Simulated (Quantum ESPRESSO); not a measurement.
Troubleshooting Quantum ESPRESSO: a failed run on TiS2 (P-3m1, 3 atoms in the cell). The aim is a self-consistent single point with DFT, PBEsol, plane waves, GBRV 1.5 ultrasoft (PBESOL) pseudopotentials.

The input file:

```fortran
&CONTROL
  calc = 'scf',
  prefix = 'run',
  outdir = './tmp',
  pseudo_dir = './',
  tprnfor = .true.,
  tstress = .true.,
/
&SYSTEM
  ibrav = 4,
  celldm(1) = 6.492940728,
  celldm(3) = 1.67155412335,
  nat = 3,
  ntyp = 2,
  ecutwfc = 50,
  ecutrho = 400,
  occupations = 'smearing',
  smearing = 'cold',
  degauss = 0.0073499,
/
&ELECTRONS
  conv_thr = 1.0d-10,
  mixing_beta = 0.7,
/
ATOMIC_SPECIES
Ti    47.8670  ti_pbesol_v1.4.uspp.F.UPF
S     32.0600  s_pbesol_v1.4.uspp.F.UPF
ATOMIC_POSITIONS {crystal}
Ti    0.000000000    0.000000000    0.000000000
S     0.333333333    0.666666667    0.250000000
S     0.666666667    0.333333333    0.750000000
K_POINTS {automatic}
8 8 4  0 0 0
```

The program printed (abridged):

```
     This program is part of the open-source Quantum ESPRESSO suite
     for quantum simulation of materials; please cite

 %%%%%%%%%%%%%%%%%%%%%%%%%%%%%%%%%%%%%%%%%%%%%%%%%%%%%%%%%%%%%%%%%%%%%%%%%%%%%%
     Error in routine  read_namelists (1):
      bad line in namelist &control: "  calc = 'scf'," (error could be in the previous line)
 %%%%%%%%%%%%%%%%%%%%%%%%%%%%%%%%%%%%%%%%%%%%%%%%%%%%%%%%%%%%%%%%%%%%%%%%%%%%%%

     stopping ...
```

Problem. From the messages shown, name the fault and mend the input.

Solution. The fault is a keyword that the program does not know. The program does not know a key of this name. To fix it, use the program's own name for the key. The program stopped before any SCF iteration.

The sound input it was made from differs as follows (other fixes are possible):
```diff
-  calc = 'scf',
+  calculation = 'scf',
```

With that input, the run converged in 13 iterations: free energy E − TS -2278.4117 eV; Fermi level (on the code's own zero) 7.44 eV; pressure -5.50 GPa; largest force (vector length) 0.521 eV/Å (DFT, PBEsol, plane waves, GBRV 1.5 ultrasoft (PBESOL) pseudopotentials).

On the sound input: the starting cell has typed, rounded lattice constants, without a prior relaxation at this level. Its lattice was rescaled by a random factor within 2.5 % of one. Spin polarisation is off, so a magnetic state, if there is one, cannot be reached. With a pressure of about -6 GPa the cell is away from its equilibrium volume at this level.
